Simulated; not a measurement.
```yaml
crystal:
  lattice:
    - [3.83252, 0.00000, 0.00000]
    - [0.00000, 5.42000, 0.00000]
    - [0.00000, 0.00000, 16.31434]
  atoms:
    - { symbol: Mg, position: [0.00000, 0.00000, 0.01598] }
    - { symbol: Se, position: [0.00000, 0.50000, 0.02273] }
    - { symbol: Mg, position: [0.50000, 0.50000, 0.13456] }
    - { symbol: Se, position: [0.50000, 0.00000, 0.13179] }
    - { symbol: Mg, position: [0.00000, 0.00000, 0.25587] }
    - { symbol: Se, position: [0.00000, 0.50000, 0.25708] }
    - { symbol: Mg, position: [0.50000, 0.50000, 0.37629] }
    - { symbol: Se, position: [0.50000, 0.00000, 0.37629] }
    - { symbol: Mg, position: [0.00000, 0.00000, 0.49671] }
    - { symbol: Se, position: [0.00000, 0.50000, 0.49550] }
    - { symbol: Mg, position: [0.50000, 0.50000, 0.61803] }
    - { symbol: Se, position: [0.50000, 0.00000, 0.62080] }
    - { symbol: Mg, position: [0.00000, 0.00000, 0.73660] }
    - { symbol: Se, position: [0.00000, 0.50000, 0.72985] }
    - { symbol: K, position: [0.50000, 0.50000, 0.87629] }
    - { symbol: F, position: [0.50000, 0.00000, 0.87629] }
```

Calculation: PBE (plane waves to 420 eV, PAW). Scalar-relativistic, without spin–orbit coupling; PBE gaps are too small against experiment. Its k-point mesh 6×5×2, Fermi–Dirac width 0.01 eV.

Question: This cell holds two materials in layers. Name them, and give its gap.

Answer: A (110) superlattice of 7 layers of MgSe and 1 of KF (both in the rock salt type), in-plane lattice that of KF; the cell holds Mg7Se7K1F1.
- strain of bulk MgSe held on this lattice, in plane and along the normal = -1.59 %, then +0.97 %
- PBE gap of the superlattice over the mesh and listed points off it = 1.14 eV
